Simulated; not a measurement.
Functionals compared on OH on the 1x1 (100) surface of rock-salt TiC (cut with top plane C + Ti), one in a 2x2 cell, started at the site 'top Ti', in the program (plane waves, PAW). The structure was relaxed with PBE; the other rows are single points on it, each with its references at the same level. Cutoff 420 eV (500 eV for r2SCAN).

Host crystal: rock-salt TiC, a metal or without a clear band gap (PBE).

Set-up: 34 atoms, 6.6 Å thick at the start under the adsorbate (thin: gaps and levels are the slab's own); mesh 5x5x1; 0.1 eV smearing; dipole correction on; 16 atoms held, the rest relaxed; symmetry of the start imposed; spin-polarised, no spin-orbit, no U, no dispersion correction. The starting moment vanished. At the end it is bonded to Ti. In PBE it is, or lies within 0.03 eV of, the lowest of the starts that converged. These notes are the PBE run's. r2SCAN: The program's check for a lower electronic state was not made. Adsorption energies are against H2O(g) − ½ H2(g). A negative adsorption energy means that the adsorbate is more stable on the surface than in its reference.

```json
[
 {"functional": "PBE", "adsorption energy (eV)": "0.57", "work function of the top face (eV)": "4.94", "change of the work function (eV)": "0.49", "magnetic moment of the cell (μB)": "0.00", "rough cost of the single point": "–"},
 {"functional": "RPBE", "adsorption energy (eV)": "0.65", "work function of the top face (eV)": "4.83", "change of the work function (eV)": "0.54", "magnetic moment of the cell (μB)": "0.00", "rough cost of the single point": "very roughly 9 core-minutes"},
 {"functional": "r2SCAN", "adsorption energy (eV)": "0.41", "work function of the top face (eV)": "5.09", "change of the work function (eV)": "0.57", "magnetic moment of the cell (μB)": "0.00", "rough cost of the single point": "very roughly 20 core-minutes"}
]
```

The program is a first-principles code.
